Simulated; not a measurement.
Terminations of the (110) surface of germanium, measured from the surface 'H on every dangling bond'. Atoms come from or go to: C: graphite, Cl: ½ Cl2(g), Ge: germanium, H: ½ H2(g), O: ½ O2(g), P: black phosphorus, Sb: rhombohedral Sb, Si: silicon, Sn: beta tin. ΔE is the energy of forming the row's surface from that one (negative: more stable at these reservoirs); the vacuum level's shift is aligned on the shared bottom. No zero-point or thermal terms. These are constructed structures in small cells; real faces may alloy, dewet or reconstruct in larger ones, and not all known structures of the face are among them. Slabs of about 16 Å with all that they carry, Fermi-Dirac smearing of 0.025 eV. Bottom of the slabs: built like the top, H on every dangling bond, free. Relaxed from the named starts with such symmetry as they have, on meshes of like density. In the rows 'Si on all surface atoms, Cl on every dangling bond' and 'Si on the surface atoms and those under them, no caps' this symmetry holds the two surface atoms at equal height, so they could not buckle and a buckled form may lie lower; energies extrapolated to zero smearing; no spin-orbit coupling, no U. Spin-polarised runs, if any, are marked in brackets, and their order is one that fits the cell; the others ran without spin. Where a second, spin-polarised start was run, the lower counts. A dash marks a value that is undefined for that row (no clear gap, or no work function of a gapped slab) or was not read reliably on its mesh.

Computed with PBE (plane waves to 420 eV, PAW).

```
surface                                                                                                              atoms added per 1x1  ΔE per 1x1 (eV)  shift of the vacuum level (eV)  work function (eV)
-------------------------------------------------------------------------------------------------------------  -------------------------  ---------------  ------------------------------  ------------------
Sb on one of 2 atoms under the surface, no caps (like top atoms buckled by 1.0 Å) [spin start, no net moment]         -1 Ge, -2 H, +1 Sb             1.15                            0.10                4.09
Sb on one of 2 surface atoms (three bonds, no cap there), H on every dangling bond elsewhere                          -1 Ge, -1 H, +1 Sb            -0.05                            0.03                   –
Si on all surface atoms, Cl on every dangling bond                                                             +2 Cl, -2 Ge, -2 H, +2 Si       (withheld)                            1.13                   –
CH3 on every dangling bond                                                                                                    +2 C, +4 H       (withheld)                           -0.73                   –
Sn on one of 2 atoms under the surface, Cl on every dangling bond (like top atoms buckled by 0.9 Å)            +2 Cl, -1 Ge, -2 H, +1 Sn            -2.34                            1.70                   –
OH on every dangling bond                                                                                                           +2 O       (withheld)                            1.46                   –
Sb on one of 2 surface atoms, no caps [spin start, no net moment]                                                     -1 Ge, -2 H, +1 Sb       (withheld)                            0.33                4.71
Si on one of 2 surface atoms, Cl on every dangling bond                                                        +2 Cl, -1 Ge, -2 H, +1 Si            -2.84                            1.49                   –
P on one of 2 atoms under the surface, H on every dangling bond [spin start, no net moment]                                  -1 Ge, +1 P             0.64                           -0.46                   –
Si on one of 2 atoms of the third shell, no caps (like top atoms buckled by 0.8 Å)                                    -1 Ge, -2 H, +1 Si             1.00                            0.21                4.57
C on one of 2 surface atoms, Cl on every dangling bond (1 C–Ge bonds formed)                                    +1 C, +2 Cl, -1 Ge, -2 H            -0.01                            1.45                   –
Si on the surface atoms and those under them, no caps                                                                 -4 Ge, -2 H, +4 Si             1.73                            0.38                   –
```

Question: Complete the blanks.

Answer: 
- Si on all surface atoms, Cl on every dangling bond, ΔE per 1x1 (eV): -3.14
- CH3 on every dangling bond, ΔE per 1x1 (eV): -1.18
- OH on every dangling bond, ΔE per 1x1 (eV): -5.28
- Sb on one of 2 surface atoms, no caps [spin start, no net moment], ΔE per 1x1 (eV): 0.61
